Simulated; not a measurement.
Unnamed-code run on CaS (Fm-3m, 2 atoms in the cell): self-consistent single point.

Method: PBE0, default PAW files made with PBE (plane waves; the unnamed code).

```yaml
crystal:
  lattice:
    - [0.00000, 2.80617, 2.80617]
    - [2.80617, 0.00000, 2.80617]
    - [2.80617, 2.80617, 0.00000]
  atoms:
    - { symbol: Ca, position: [0.00000, 0.00000, 0.00000] }
    - { symbol: S, position: [0.50000, 0.50000, 0.50000] }
```

Reference input (self-consistent single point, DFT, PBE0, plane waves, default PAW files made with PBE): basis.ecutwfc = 30.9 Ry; kpoints.mp_grid.grid = 5 5 5; hamiltonian.xc = pbe0; hamiltonian.pseudopotentials = {kind: paw} (the program's default PAW files); scf.occupations.method = fermi_dirac; scf.occupations.width = 0.0037 Ry. This run's input differs from it in these lines:

Unnamed-code input:
```diff
@@ -9,3 +9,3 @@
 basis:
-  ecutwfc: 30.9 Ry
+  ecutwfc: 21.7 Ry
 kpoints:
```

Log, with long lists cut:

```
   [... inner SCF lines left out ...]
SCF 1 stopped early in 2 iterations: F = -2723.200684 eV  dr2 = 3.85e-5
Functional: x = 0.75 pbe(κ = 0.804, μ = 0.2195149727645171) + 0.25 exact, c = pbe(β = 0.06672455060314922)
Exchange kernel: α = 0.2500, full range, Wigner–Seitz truncation, v(0) = 10833.4263 eV·Å³, q-mesh 5×5×5, nearest image of the exchange supercell L = 19.84 Å, …
SCF 2 stopped early in 6 iterations: F = -2725.194565 eV  dr2 = 1.13e-6
hybrid outer 1: dexx = +8.746e-3 eV, tail = 2.58e-5 eV
Exchange kernel: α = 0.2500, full range, Wigner–Seitz truncation, v(0) = 10833.4263 eV·Å³, q-mesh 5×5×5, nearest image of the exchange supercell L = 19.84 Å, …
SCF 3 converged in 4 iterations: F = -2725.194774 eV  dr2 = 3.25e-9
hybrid outer 2: dexx = +1.314e-6 eV, tail = 2.58e-8 eV, Δε = 1.93e-3 eV (about 6.23e-5 eV left of the loop's levels)
hybrid SCF converged: 2 outer / 10 inner (+2 warm-up), last move |dexx| = 1.31e-6 eV, tail = 2.58e-8 eV
Stability not checked (fock_operator)
Free energy (F): -2725.194774 eV
Frozen-core exchange: fock
Internal energy: -2725.194774 eV  (E = F + TS)
E sigma→0 (E₀):  -2725.194774 eV
Fermi energy:    7.501223 eV
--- Forces (eV/Å), atoms counted from 1 ---
  atom   1  Ca    -0.00000000     0.00000000    -0.00000000
  atom   2  S      0.00000000    -0.00000000     0.00000000
--- Stress (GPa, compression-positive) ---
        3.006944      -0.000000      -0.000000
        0.000000       3.006944      -0.000000
        0.000000      -0.000000       3.006944
  P = ⅓ Tr σ = 3.0069 GPa (30.069 kbar)
  The stress holds the Pulay correction. Without it, at fixed plane waves, as pw.x and ABINIT print it: P = 1.9147 GPa
```

The run converged, with 12 iterations in all over 3 SCF loops. Against the reference run the free energy rises by 16.3 meV/atom, the pressure hardly changes (2.98 to 3.01 GPa) and the gap on the mesh moves little (4.150 to 4.156 eV).

The starting cell comes from a database of computed structures (which also holds hypothetical and non-ambient phases and stackings), without a prior relaxation at this level. Its lattice was rescaled by a random factor within 2.5 % of one. The unnamed code's pressure includes its estimate of the finite-basis (Pulay) stress. Without the estimate this run gives 1.91 GPa. The cutoff lies below the one recommended for these files.
